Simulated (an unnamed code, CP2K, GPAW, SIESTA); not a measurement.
**InCuS2 (I-42d, 8 atoms in the cell) computed with different codes at matched settings**

Self-consistent single point.

```
InCuS2
1.0
   -2.74805     2.74805     5.53861
    2.74805    -2.74805     5.53861
    2.74805     2.74805    -5.53861
In Cu S
2 2 4
Direct
  0.50000   0.50000   0.00000
  0.25000   0.75000   0.50000
  0.75000   0.25000   0.50000
  0.00000   0.00000   0.00000
  0.87500   0.90380   0.52880
  0.09620   0.62500   0.97120
  0.37500   0.34620   0.47120
  0.65380   0.12500   0.02880
```

Shared settings, as the unnamed code writes them: kpoints.mp_grid.grid = 5 5 5; scf.occupations.method = gaussian; scf.occupations.width = 0.0147 Ry. Potentials and cutoffs stand in the table.

```json
[
 {"code": "CP2K", "model": "LDA (Pade form), GPW, DZVP-MOLOPT-SR-GTH basis, GTH-PADE potentials (GTH_POTENTIALS)", "pressure (GPa)": "-2.10", "largest force (eV/Å)": "0.233", "cutoff": "grid 600 Ry"},
 {"code": "unnamed code", "model": "LDA (PW92), PAW files made with PBE", "pressure (GPa)": "-2.83", "largest force (eV/Å)": "0.226", "cutoff": "default"},
 {"code": "SIESTA", "model": "LDA PW92, numerical atomic orbitals DZP, PseudoDojo LDA standard norm-conserving potentials (rewritten from UPF to PSML)", "pressure (GPa)": "-3.14", "largest force (eV/Å)": "0.243", "cutoff": "grid 400 Ry"},
 {"code": "GPAW", "model": "LDA (Perdew-Wang 92), GPAW PAW datasets LDA (gpaw-data 1.0.1)", "pressure (GPa)": "-2.87", "largest force (eV/Å)": "0.149", "cutoff": "800 eV"}
]
```

On the unnamed code's run: spin polarisation is off.

The spread over the programs that give each value: pressure within 1.04 GPa; largest force within 0.094 eV/Å.

CP2K and SIESTA use small atom-centred bases, whose incompleteness enters pressures, forces and empty levels differently from a plane-wave cutoff. The unnamed code's pressure is given at a fixed set of plane waves, as the other plane-wave codes print theirs; with its correction for the finite basis it is -2.78 GPa.

The starting cell comes from a database of computed structures (which also holds hypothetical and non-ambient phases and stackings), without a prior relaxation at this level. Its lattice was rescaled by a random factor within 2.5 % of one.

Keys are those of the unnamed code.
